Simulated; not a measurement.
## Al on the 1x1 (0001) surface of hexagonal WC (cut with top plane W), one in a 2x2 cell, started at the site 'bridge W-W (span 2.9 Å)'

Host crystal: hexagonal WC, a metal or without a clear band gap (PBE).

Calculation: PBE (plane waves to 420 eV, PAW).

Slab: 29 atoms, 8.4 Å thick at the start under the adsorbate (thin: gaps and levels are the slab's own); k 6x6x1, smearing 0.1 eV, dipole-corrected; 12 atoms held, the rest relaxed; symmetry of the start imposed; no spin, no spin-orbit, no U, no dispersion correction. At the end it is bonded to 3 W. In PBE it is, or lies within 0.03 eV of, the lowest of the starts that converged.

| Property | Value |
|---|---|
| adsorption energy against an atom of fcc Al | 0.30 eV |
| work function of the top face | 4.23 eV |
| change of the work function | -0.67 eV |
| change of the step from the bottom to the top vacuum level, against the clean slab | -0.66 eV |
| energy released by relaxation | 0.31 eV |
| height of the binding atom over the mean of the host atoms within 0.3 Å of the top one | 2.115 Å |
| nearest host atoms of the binding atom | W at 2.71 Å, W at 2.71 Å, W at 2.73 Å |
| largest move of a host atom | 0.03 Å |
| note | in the relaxation the adsorbate left its starting site by 0.8 Å |
| cost | about 20 core-minutes (a rough figure) |

A negative adsorption energy means that the adsorbate is more stable on the surface than in its reference.
